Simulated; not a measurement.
Unnamed-code run on NiAgO2 (R-3m, 4 atoms in the cell): self-consistent single point.

Level of theory: PBEsol, default PAW files made with PBE (plane waves; the unnamed code).

```xyz
4
Lattice="1.5013 0.8668 6.1595 -1.5013 0.8668 6.1595 0.0000 -1.7336 6.1595" Properties=species:S:1:pos:R:3 pbc="T T T"
Ni     0.0000     0.0000     9.2392
Ag     0.0000     0.0000     0.0000
O      0.0000     0.0000    16.4105
O      0.0000     0.0000     2.0680
```
Moments meant for the start (each program seeds them in its own way; μB, in the order of the atoms Ni Ag O O): 2.0 0.0 0.0 0.0.

Reference input (self-consistent single point, DFT, LDA (PW92), plane waves, default PAW files made with PBE): basis.ecutwfc = 30.9 Ry; kpoints.mp_grid.grid = 8 8 8; hamiltonian.xc = lda; hamiltonian.pseudopotentials = {kind: paw} (the program's default PAW files); magnetization.spin_polarized = true; scf.occupations.method = gaussian; scf.occupations.width = 0.0073 Ry. This run's input differs from it in these lines:

Unnamed-code input:
```diff
@@ -15,3 +15,3 @@
 hamiltonian:
-  xc: lda
+  xc: pbesol
   pseudopotentials: { kind: paw }
```

Output, abridged:

```
SCF iter   1: F=—  HF=-14446.592814 eV  |F-HF|=—  |Δ(HF+E_count)|=         —  Δρ=1.48e-1 (↑8.46e-2 ↓1.48e-1)  dr2=8.05e0  dr2_m=4.35e0  M=0.524 μB ∫|m|=0.545 μB  β_m=0.30  ethr=3.10e-3  ⟨swp⟩=5.4  Hψ=14200  notcnv=0
Mixer restart at iter 1: flushing history
all-band conjugate gradients solve this SCF's bands
preconditioner: auto → Kerker (q_TF=auto, 2.737 Å⁻¹)
spin=Collinear: Kerker preconditioning applied to the charge; magnetization (m = ρ↑ − ρ↓) channel mixes plain (no charge-response kernel on spin).
   [... lines left out ...]
SCF iter  12: F=—  HF=-14446.081655 eV  |F-HF|=—  |Δ(HF+E_count)|=   2.16e-8  Δρ=1.30e-5 (↑9.59e-6 ↓1.30e-5)  dr2=1.94e-7  dr2_m=2.49e-9  M=0.957 μB ∫|m|=0.988 μB  β_m=0.85  ethr=3.99e-10  ⟨swp⟩=2.2  Hψ=5889  notcnv=0  defer=201
SCF iter  13: F=-14446.081655 eV  HF=-14446.081655 eV  |F-HF|=1.17e-8  |Δ(HF+E_count)|=   1.74e-8  Δρ=4.50e-6 (↑2.05e-6 ↓4.50e-6)  dr2=1.66e-8  dr2_m=8.21e-10  M=0.957 μB ∫|m|=0.988 μB  ethr=2.04e-10  ⟨swp⟩=8.6  Hψ=15627  notcnv=0
SCF 1 converged in 13 iterations: F = -14446.081655 eV  dr2 = 1.66e-8
Magnetization: 0.9570 μB (24.9785 up, 24.0215 down)
Absolute magnetization: 0.9896 μB (∫|ρ↑−ρ↓|, with the PAW one-centre terms)
Spin contamination: 0.0291 ħ² per cell (⟨S²⟩ above its minimum at these occupations)
Per-site moments (μB) at R_I (Å): [(0.7573061553214329, 0.8279819818308545), (-0.00454323241340504, 0.8530488208217243), (0.07283907085587059, 0.8279819818308547), (0.07283907085587052, 0.8279819818308545)]
Free energy (F): -14446.081655 eV
Internal energy: -14446.069498 eV  (E = F + TS)
E sigma→0 (E₀):  -14446.075576 eV
Entropy (-TS):   -0.012157 eV (-3.039 meV/atom)
Fermi energy:    11.677464 eV
--- Forces (eV/Å), atoms counted from 1 ---
  atom   1  Ni    -0.00000000     0.00000000    -0.00000000
   [... lines left out ...]
  atom   4  O      0.00000000     0.00000000     0.97107215
--- Stress (GPa, compression-positive) ---
      -12.612872       0.000000       0.000000
        0.000000     -12.612872      -0.000000
       -0.000000      -0.000000     -10.548903
  P = ⅓ Tr σ = -11.9249 GPa (-119.249 kbar)
  The stress holds the Pulay correction. Without it, at fixed plane waves, as pw.x and ABINIT print it: P = -12.4936 GPa
```

The run converged in 13 iterations. Against the reference run the pressure goes from -18.17 to -11.92 GPa, the largest force goes from 1.144 to 0.971 eV/Å and the size of the net moment goes from 0.17 to 0.24 μB/atom.

The starting cell comes from a database of computed structures (which also holds hypothetical and non-ambient phases and stackings), without a prior relaxation at this level. With one magnetic atom in the cell only a parallel order is possible. With a pressure of about -12 GPa the cell is away from its equilibrium volume at this level. The unnamed code's pressure includes its estimate of the finite-basis (Pulay) stress. Without the estimate this run gives -12.49 GPa.
